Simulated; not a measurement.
For wurtzite BN (high-pressure phase), PBEsol (plane waves, PAW) gives:

```
Item                              Value
------------------------------  -------
elastic constant C11            949 GPa
elastic constant C44            333 GPa
Voigt–Reuss–Hill shear modulus  389 GPa
```

What does LC-ωPBE (plane waves, PAW) give for the same quantities?


- elastic constant C11: 1025 GPa (goes up by 8.0 %)
- elastic constant C44: 362 GPa (increases by 8.7 %)
- Voigt–Reuss–Hill shear modulus: 421 GPa (increases by 8.2 %)

Changes are worked out from the printed values.

Unless a cell is named, each level is at its own relaxed cell (PBEsol 5.88, LC-ωPBE 5.80 Å³/atom).

The program's density-functional and Hartree–Fock values are scalar-relativistic unless marked +SOC, with PAW data made under PBE.
